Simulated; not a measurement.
# ZnS in the rock salt structure (space group Fm-3m, No. 225; a hypothetical phase, not in the database extracts checked)

```cif
data_S4Zn4
_chemical_formula_sum 'Zn4 S4'
_space_group_name_H-M_alt 'Fm-3m'
_space_group_IT_number 225
_space_group_name_Hall '-F 4 2 3'
_cell_length_a 5.01814
_cell_length_b 5.01814
_cell_length_c 5.01814
_cell_angle_alpha 90.000
_cell_angle_beta 90.000
_cell_angle_gamma 90.000
loop_
_atom_site_label
_atom_site_type_symbol
_atom_site_symmetry_multiplicity
_atom_site_Wyckoff_symbol
_atom_site_fract_x
_atom_site_fract_y
_atom_site_fract_z
_atom_site_occupancy
Zn1 Zn 4 a 0.00000 0.00000 0.00000 1
S1 S 4 b 0.50000 0.50000 0.50000 1
```
(The calculation used a cell of 2 atoms; values per cell refer to that cell.)

Level of theory: Kohn–Sham DFT with the PBEsol functional, run with PAW and 420 eV plane waves, scalar-relativistic without spin-orbit coupling. Γ-centred 16×16×16 mesh, Fermi–Dirac width 0.05 eV.

- Volume per atom = 15.80 Å³
- Density = 5.12 g/cm³
- Band gap = zero
- Total energy = -2083.449 eV/atom (σ→0; compares only within this code and set-up)

No phonon test of stability was made. The base started in Pnma and relaxed to Fm-3m at this level. All final runs are without spin polarisation. The zero or small gap of ZnS can change with the level of theory.
